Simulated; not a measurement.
Take KNbO3 (space group P4mm, No. 99; a = 3.9753 Å, c = 4.1075 Å) as the base.

Computed with r2SCAN/PAW, no spin-orbit coupling.

One change was made to it. Results:

```json
[
 {"quantity": "smallest direct gap", "base": "2.90 eV", "after": "2.91 eV"},
 {"quantity": "volume per atom", "base": "12.98 Å³", "after": "12.28 Å³"},
 {"quantity": "gap character", "base": "indirect, A → Γ", "after": "indirect, A → Γ"}
]
```

Question: What was done to the base?
A) pressure 22.5 GPa
B) pressure 2.1 GPa
C) pressure 9 GPa
D) pressure 30 GPa
E) pressure −1 GPa

Answer: C, pressure 9 GPa. For comparison, the volume per atom in the other runs: pressure 2.1 GPa gives 12.78 Å³; pressure 30 GPa gives 11.34 Å³; pressure −1 GPa gives 13.10 Å³; pressure 22.5 GPa gives 11.63 Å³.

Load acts through the strain it causes; cell and atoms are relaxed under it. No phonon test of stability was made. No other phases were tried under pressure. This is not the structure that KNbO3 has at room temperature and ambient pressure.
